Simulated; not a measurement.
O on the 1x1 (110) surface of tetragonal MoSi2 (cut with top plane Mo + 2 Si), one in a 1x1 cell, energies for each (17.9 Å²). Energies are against ½ O2(g), without zero-point or thermal terms; each row is named by its start (#2, #3: further inequivalent places of a kind).

Host crystal: tetragonal MoSi2, a metal or without a clear band gap (PBE).

The numbers are results of PBE (plane waves to 420 eV, PAW), not measurements.

Set-up: 13 atoms, 6.8 Å thick at the start under the adsorbate (thin: gaps and levels are the slab's own); mesh 8x8x1; 0.1 eV smearing; dipole correction on; 6 atoms held, the rest relaxed; each run with such symmetry as its start has; spin where the adsorbate may keep a moment, no spin-orbit, no U, no dispersion correction.

A negative adsorption energy means that the adsorbate is more stable on the surface than in its reference. Starts that drift may end in the same place. Heights count from the host atoms within 0.3 Å of the top one.

| starting site | E_ads (eV) | height (Å) | nearest host atom (Å) | bonded to | Δ work function (eV) | lateral drift (Å) | moment (μB) |
|---|---|---|---|---|---|---|---|
| top Si | ? | 1.25 | Si 1.81 | 2 Si | 0.67 | 1.3 | 0.0 |
| top Mo | -2.21 | 1.70 | Mo 1.70 | Mo | 1.87 | 0.0 | 0.0 |
| hollow Mo-Si-Si | -2.72 | 1.10 | Si 1.80 | Mo + 2 Si | 0.57 | 0.2 | – |
| hollow Mo-Si-Si #2 | -2.99 | 1.20 | Si 1.84 | Mo + 2 Si | 0.61 | 0.4 | – |

Problem. What belongs in the gaps?

Solution. 
- top Si, E_ads (eV): -2.89
